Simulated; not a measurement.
# Spinel CdAl2O4

These are r²SCAN (plane waves, PAW) values and carry that method's errors.

Numerical settings: plane-wave cutoff 560 eV, 8×8×8 k mesh, Fermi–Dirac smearing 0.01 eV, scalar-relativistic PAW data made under PBE.

Cell: measured lattice: a = b = c = 8.3550 Å, α = β = γ = 90.00°.

For spinel CdAl2O4, the band gap comes out as 3.47 eV.

Note: cell and atoms aren't relaxed at this level (largest force component 0.08 eV/Å, pressure 1.4 GPa).

Spin–orbit coupling is not included.

The result took roughly 60 core-seconds.

The program is an electronic-structure code.
